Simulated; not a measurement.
Cell and atoms of amorphous Ga24O36H2:

```yaml
crystal:
  lattice:
    - [9.04972, 0.00000, 0.00000]
    - [0.00000, 9.04972, 0.00000]
    - [0.00000, 0.00000, 9.04972]
  atoms:
    - { symbol: Ga, position: [0.88293, 0.34119, 0.52631] }
    - { symbol: Ga, position: [0.73542, 0.88981, 0.95702] }
    - { symbol: Ga, position: [0.00609, 0.30821, 0.10321] }
    - { symbol: Ga, position: [0.70354, 0.13742, 0.27400] }
    - { symbol: Ga, position: [0.66823, 0.53254, 0.02226] }
    - { symbol: Ga, position: [0.97262, 0.97075, 0.20196] }
    - { symbol: Ga, position: [0.24502, 0.14601, 0.57556] }
    - { symbol: Ga, position: [0.79535, 0.22805, 0.86212] }
    - { symbol: Ga, position: [0.19066, 0.78275, 0.65907] }
    - { symbol: Ga, position: [0.03785, 0.69960, 0.02695] }
    - { symbol: Ga, position: [0.37714, 0.81680, 0.95921] }
    - { symbol: Ga, position: [0.55071, 0.48592, 0.38836] }
    - { symbol: Ga, position: [0.42281, 0.53085, 0.74862] }
    - { symbol: Ga, position: [0.57088, 0.21952, 0.56392] }
    - { symbol: Ga, position: [0.18492, 0.46645, 0.46396] }
    - { symbol: Ga, position: [0.89807, 0.67356, 0.39360] }
    - { symbol: Ga, position: [0.30823, 0.46232, 0.10670] }
    - { symbol: Ga, position: [0.07556, 0.43874, 0.80534] }
    - { symbol: Ga, position: [0.24118, 0.79336, 0.29535] }
    - { symbol: Ga, position: [0.59921, 0.79201, 0.24204] }
    - { symbol: Ga, position: [0.87201, 0.68292, 0.74363] }
    - { symbol: Ga, position: [0.33542, 0.10693, 0.23376] }
    - { symbol: Ga, position: [0.12940, 0.04459, 0.88843] }
    - { symbol: Ga, position: [0.73486, 0.88692, 0.55707] }
    - { symbol: O, position: [0.37303, 0.73776, 0.76371] }
    - { symbol: O, position: [0.76722, 0.22376, 0.66107] }
    - { symbol: O, position: [0.61845, 0.57722, 0.21539] }
    - { symbol: O, position: [0.08987, 0.27433, 0.52657] }
    - { symbol: O, position: [0.38326, 0.18274, 0.43082] }
    - { symbol: O, position: [0.46706, 0.47992, 0.95053] }
    - { symbol: O, position: [0.71707, 0.82339, 0.74982] }
    - { symbol: O, position: [0.21036, 0.68999, 0.47628] }
    - { symbol: O, position: [0.30969, 0.00990, 0.97858] }
    - { symbol: O, position: [0.93386, 0.79596, 0.55966] }
    - { symbol: O, position: [0.09186, 0.48615, 0.01465] }
    - { symbol: O, position: [0.97445, 0.48415, 0.39066] }
    - { symbol: O, position: [0.16283, 0.98916, 0.68621] }
    - { symbol: O, position: [0.41751, 0.18155, 0.71107] }
    - { symbol: O, position: [0.90011, 0.48059, 0.69936] }
    - { symbol: O, position: [0.00278, 0.75372, 0.23437] }
    - { symbol: O, position: [0.25462, 0.70191, 0.09400] }
    - { symbol: O, position: [0.67419, 0.08175, 0.92726] }
    - { symbol: O, position: [0.42538, 0.88707, 0.28924] }
    - { symbol: O, position: [0.21840, 0.26958, 0.14136] }
    - { symbol: O, position: [0.23874, 0.45750, 0.68276] }
    - { symbol: O, position: [0.79673, 0.36800, 0.01448] }
    - { symbol: O, position: [0.65587, 0.04454, 0.46314] }
    - { symbol: O, position: [0.69135, 0.72254, 0.42898] }
    - { symbol: O, position: [0.34539, 0.48501, 0.31898] }
    - { symbol: O, position: [0.07311, 0.69463, 0.81009] }
    - { symbol: O, position: [0.02079, 0.22782, 0.88519] }
    - { symbol: O, position: [0.56599, 0.78426, 0.02427] }
    - { symbol: O, position: [0.69222, 0.32159, 0.39718] }
    - { symbol: O, position: [0.52980, 0.17259, 0.16091] }
    - { symbol: O, position: [0.82581, 0.67490, 0.96636] }
    - { symbol: O, position: [0.75554, 0.93273, 0.19341] }
    - { symbol: O, position: [0.16171, 0.98965, 0.29073] }
    - { symbol: O, position: [0.53717, 0.45378, 0.59485] }
    - { symbol: O, position: [0.98803, 0.92694, 0.99172] }
    - { symbol: O, position: [0.91012, 0.17143, 0.22898] }
    - { symbol: H, position: [0.56176, 0.13845, 0.05887] }
    - { symbol: H, position: [0.43534, 0.12102, 0.79950] }
```

All values below come from PBE, scalar-relativistic without spin-orbit coupling (plane waves to 420 eV, PAW). Neutral PBE cell, which sets geometry, pressure and energy: sampling: a 2×2×2 Γ-centred mesh; Fermi-Dirac width 0.02 eV; no spin polarisation. The usual formal charges leave 2 electrons over, so the level spacing at the Fermi energy parts defect or band states and needn't be the band gap.

Preparation: random packing, a CHGNet melt and quench, and a DFT relaxation. O atoms were pushed apart under 1.9 Å during the dynamics, to hinder bonds among them. The hot cell started wider than the set density and was brought back towards it in steps. It is the lowest in DFT energy of 2 quenches. It is a model cell: composition and starting density were chosen by hand, and all elements were melted together. No dispersion term was used. Its density started from a set value of 4.94 and ended at 5.04 g/cm³. The quench (nominally 550 K/ps over its main leg) was far faster than any real one, so the model tends to hold more defects than a real film. Values belong to this one cell and scatter from quench to quench. The volume was free in the relaxation, at fixed shape.

Question: Give the pressure, the energy against reference phases and the spacing of the highest filled and lowest empty levels.

Answer: 
- Pressure on a 2×2×2 Γ-centred mesh = 0.14 GPa
- Largest force and stress component on that mesh (the relaxation ran on the zone centre alone) = 0.19 eV/Å and 1.8 GPa
- Energy relative to beta Ga2O3 + H2 gas (lowest mix at this level among the phases computed, not always the ambient ones) = 0.142 eV/atom
- Level spacing at the Fermi energy on a 2×2×2 Γ-centred mesh (PBE) = within the smearing (under twice its width)

Question: At PBE and the zone centre, how localised are the states just below and above the Fermi level (participation number: the atoms over which a state spreads)?

Answer: The highest filled state is spread over 53.9 atoms' worth, largest on Ga17, with weights by element (charge in smoothed Voronoi cells) O 0.50, Ga 0.48, H 0.02. The lowest empty state is spread over 21.0 atoms' worth, largest on Ga17, with weights by element (charge in smoothed Voronoi cells) O 0.53, Ga 0.46, H 0.01.

The spare electrons fill defect levels or the bottom of the conduction band, and the levels at the Fermi energy are partly filled.

Neighbours within Ga-Ga 2.68 Å, Ga-O 2.60 Å, Ga-H 1.84 Å, O-O 1.58 Å, O-H 1.16 Å, H-H 0.90 Å count as bonded. Two cations that share two anions don't count as bonded, nor two that share one unless they lie closer than Ga-Ga 2.61 Å.
